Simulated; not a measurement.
A frame of ab initio MD of a melt of Si64O64 on one leg of its quench (3200 K at the leg's start), 750 fs into this leg, kinetic temperature 2300 K, at a set volume. The leg lasts 0.8 ps and starts with fresh velocities, so the frame isn't in equilibrium. It is a model cell: composition and starting density were chosen by hand, and all elements were melted together. Formal charges leave 128 electrons over.

```
OSi
1.0
   12.75230     0.00000     0.00000
    0.00000    12.75230     0.00000
    0.00000     0.00000    12.75230
Si O
64 64
Direct
  0.58539   0.56182   0.84708
  0.40508   0.43772   0.75232
  0.34131   0.52596   0.10634
  0.26519   0.05625   0.36586
  0.76510   0.53438   0.76413
  0.05055   0.45508   0.72567
  0.18849   0.10097   0.56453
  0.19148   0.75732   0.26147
  0.14168   0.79990   0.47510
  0.05522   0.24081   0.08401
  0.25565   0.79767   0.73030
  0.49850   0.31483   0.65402
  0.24785   0.96854   0.12593
  0.52357   0.07970   0.13105
  0.99425   0.85403   0.37688
  0.23606   0.51107   0.71030
  0.54339   0.87712   0.50745
  0.93496   0.40327   0.03047
  0.43550   0.09870   0.81400
  0.59578   0.96188   0.31143
  0.32139   0.71751   0.57490
  0.69300   0.96725   0.78858
  0.82593   0.75611   0.52196
  0.91184   0.44096   0.82926
  0.01566   0.59136   0.57141
  0.50183   0.28383   0.19715
  0.10082   0.61721   0.00820
  0.42661   0.93444   0.68187
  0.15696   0.10784   0.74569
  0.01047   0.44708   0.28569
  0.32927   0.84519   0.98093
  0.29541   0.62901   0.91049
  0.85591   0.45154   0.40502
  0.28398   0.27675   0.58924
  0.72820   0.87382   0.64024
  0.48986   0.95735   0.99660
  0.84438   0.06277   0.37576
  0.34221   0.36693   0.22318
  0.68508   0.58364   0.26843
  0.59001   0.79731   0.78167
  0.38900   0.35837   0.97478
  0.16844   0.57323   0.36603
  0.72230   0.31254   0.12430
  0.16545   0.27309   0.26798
  0.63436   0.81564   0.97996
  0.82822   0.11587   0.13957
  0.47879   0.14951   0.33302
  0.57534   0.15598   0.68983
  0.38928   0.72940   0.27156
  0.60526   0.70725   0.58057
  0.68234   0.44743   0.52554
  0.10055   0.87539   0.69696
  0.49531   0.62744   0.38517
  0.94963   0.27270   0.71786
  0.32340   0.44617   0.38856
  0.66218   0.04829   0.55705
  0.95161   0.18273   0.53215
  0.72199   0.80726   0.18870
  0.92164   0.73795   0.68712
  0.19419   0.14662   0.95290
  0.06193   0.82270   0.12405
  0.81580   0.88098   0.05867
  0.78953   0.16207   0.71114
  0.58087   0.47563   0.03793
  0.13976   0.20382   0.15578
  0.96874   0.28559   0.59331
  0.08286   0.87288   0.56267
  0.91736   0.95216   0.35084
  0.44133   0.51609   0.40711
  0.93448   0.75133   0.43655
  0.72496   0.46958   0.66177
  0.47391   0.81856   0.75999
  0.61312   0.59658   0.37294
  0.61995   0.33831   0.21231
  0.95204   0.16717   0.12597
  0.05501   0.11033   0.53645
  0.48369   0.69964   0.51859
  0.30101   0.93055   0.69426
  0.24063   0.85045   0.89128
  0.60368   0.69980   0.71069
  0.36355   0.71646   0.97300
  0.94208   0.85384   0.08903
  0.03554   0.36371   0.10011
  0.24643   0.99745   0.25629
  0.73531   0.03654   0.44187
  0.75460   0.48358   0.31077
  0.44149   0.34610   0.83841
  0.63074   0.01723   0.17852
  0.24795   0.60642   0.62361
  0.83970   0.13113   0.57987
  0.80660   0.11394   0.26607
  0.60516   0.72646   0.89340
  0.54551   0.84491   0.37654
  0.99557   0.52488   0.00049
  0.46947   0.54767   0.79989
  0.40467   0.22661   0.62488
  0.00950   0.80473   0.75639
  0.76062   0.83001   0.95224
  0.61865   0.55502   0.15730
  0.30886   0.22658   0.95908
  0.52306   0.00901   0.87955
  0.72657   0.19239   0.10852
  0.83850   0.63865   0.73815
  0.22370   0.99952   0.49736
  0.58833   0.36333   0.56151
  0.83271   0.38592   0.12440
  0.09187   0.20851   0.95798
  0.07325   0.99875   0.71298
  0.92410   0.14299   0.41806
  0.05829   0.33422   0.33741
  0.70026   0.64084   0.52705
  0.60439   0.78985   0.09601
  0.90958   0.51107   0.51389
  0.37492   0.10172   0.39380
  0.11744   0.94108   0.11962
  0.22309   0.04768   0.02065
  0.07207   0.19802   0.74404
  0.66440   0.36498   0.01580
  0.42764   0.91683   0.54417
  0.19790   0.17366   0.34731
  0.45427   0.03317   0.22995
  0.07271   0.67963   0.12596
  0.30836   0.35446   0.46830
  0.73492   0.69752   0.25557
  0.69537   0.89294   0.29562
  0.89603   0.34907   0.91798
  0.82499   0.01283   0.07350
  0.56937   0.06657   0.38963
```

The numbers are results of PBE, scalar-relativistic without spin-orbit coupling (plane waves to 420 eV, PAW), not measurements. Sampling: the zone centre alone; Fermi-Dirac width 0.1 eV; no spin polarisation. One k-point is coarse where levels lie close to the Fermi energy, as here: forces can move by some tenths of an eV/Å on a denser mesh.

What forces act on the atoms?


```csv
atom,Fx,Fy,Fz
Si1,2.25,0.38,2.22
Si2,0.34,0.20,-0.16
Si3,0.26,-0.66,-0.29
Si4,-3.49,1.72,1.00
Si5,0.03,0.17,-0.81
Si6,1.24,1.11,-1.18
Si7,-2.27,2.22,0.89
Si8,0.87,-1.17,1.67
Si9,1.87,-0.98,-0.54
Si10,-5.07,-2.72,-3.73
Si11,1.15,2.01,2.01
Si12,2.01,0.93,-1.49
Si13,-1.74,-1.08,-0.77
Si14,0.86,-0.16,0.25
Si15,-0.37,-0.55,-1.70
Si16,-0.13,-0.25,0.82
Si17,1.62,0.43,-0.79
Si18,-1.23,2.74,1.96
Si19,1.72,-1.65,-0.86
Si20,-2.01,1.66,-1.60
Si21,-2.00,-0.89,-0.59
Si22,-0.45,0.63,-0.17
Si23,-0.05,-0.22,0.08
Si24,0.04,0.39,-2.05
Si25,-0.76,-1.66,-0.40
Si26,0.52,-1.57,-0.65
Si27,-0.98,-0.86,0.67
Si28,0.83,0.89,0.45
Si29,-0.05,-2.48,1.36
Si30,0.53,0.84,1.31
Si31,0.71,0.88,0.51
Si32,-1.26,-1.16,-0.28
Si33,-1.16,0.38,0.46
Si34,-0.33,0.75,-1.72
Si35,0.41,0.48,-1.06
Si36,0.77,-1.31,-2.20
Si37,-1.69,-2.76,-1.02
Si38,-1.83,1.15,-0.26
Si39,-0.79,-2.99,-1.41
Si40,2.70,3.30,1.95
Si41,-1.04,-2.28,-0.66
Si42,-0.27,0.28,-0.18
Si43,-2.26,5.23,-1.16
Si44,1.02,-1.35,1.97
Si45,-2.13,2.60,-0.95
Si46,1.35,1.84,1.73
Si47,-0.30,-3.17,-0.53
Si48,1.95,-0.75,0.87
Si49,-0.85,-0.03,-0.68
Si50,0.62,1.39,-0.53
Si51,0.73,-0.29,2.76
Si52,-0.91,0.78,-1.14
Si53,-3.52,1.19,0.89
Si54,2.37,-0.31,2.44
Si55,1.21,3.05,-1.44
Si56,-0.04,-2.08,-1.28
Si57,0.03,-4.42,-0.66
Si58,-3.52,0.72,2.14
Si59,-1.51,-2.30,-0.60
Si60,7.00,-0.18,-3.90
Si61,-0.23,0.08,2.81
Si62,3.57,1.54,1.25
Si63,0.03,-0.52,-0.95
Si64,0.29,-0.07,1.32
O65,4.31,-0.42,4.49
O66,0.09,3.03,-1.26
O67,-0.78,-0.62,1.74
O68,-0.87,0.82,0.62
O69,-2.05,-1.93,0.58
O70,-1.43,0.73,0.07
O71,-0.42,-0.15,-1.14
O72,-5.20,3.14,-1.63
O73,0.58,0.13,-1.07
O74,1.28,-0.69,-0.38
O75,-1.37,0.70,-1.12
O76,2.96,0.06,0.85
O77,0.78,-1.92,-0.16
O78,-1.24,-1.93,1.10
O79,-0.17,-0.05,-1.13
O80,0.86,-5.20,-3.15
O81,0.65,1.11,1.03
O82,-0.80,-0.94,-1.18
O83,-0.28,-0.05,-0.78
O84,0.24,-0.51,-0.35
O85,1.77,0.08,0.60
O86,1.82,1.13,0.17
O87,-1.29,0.53,2.24
O88,-0.90,0.29,0.74
O89,0.89,-0.64,-0.26
O90,-0.72,0.72,3.46
O91,0.30,-0.61,-0.90
O92,-0.75,-2.29,-0.62
O93,-1.33,2.60,0.99
O94,-1.08,-1.07,0.17
O95,-0.49,-0.12,-1.06
O96,-0.98,0.77,-1.12
O97,-1.53,-0.91,-0.06
O98,1.85,0.77,1.45
O99,0.54,-0.88,-0.93
O100,-0.64,1.00,0.31
O101,-1.01,1.52,0.01
O102,1.82,-2.24,-0.85
O103,0.68,1.44,0.29
O104,1.56,0.79,-4.56
O105,-0.95,0.14,-0.35
O106,1.19,-0.52,-1.24
O107,-4.51,2.78,2.94
O108,1.17,0.15,1.77
O109,0.77,2.82,-1.64
O110,2.15,-1.24,-2.29
O111,0.66,0.68,1.03
O112,2.43,-1.19,4.68
O113,0.67,1.39,-0.66
O114,1.96,1.18,1.04
O115,-0.91,-2.17,-0.24
O116,1.40,-0.49,1.59
O117,-3.60,3.07,-0.04
O118,-0.79,1.69,0.92
O119,0.23,-0.67,1.54
O120,-0.14,-0.72,0.14
O121,-0.59,0.90,1.68
O122,-0.22,1.47,-2.36
O123,-0.19,-2.29,2.95
O124,1.42,1.72,-1.19
O125,4.55,-3.52,-2.77
O126,0.55,-0.04,2.91
O127,-0.59,-2.93,-1.80
O128,-0.97,0.53,-1.24
```
(forces in eV/Å)
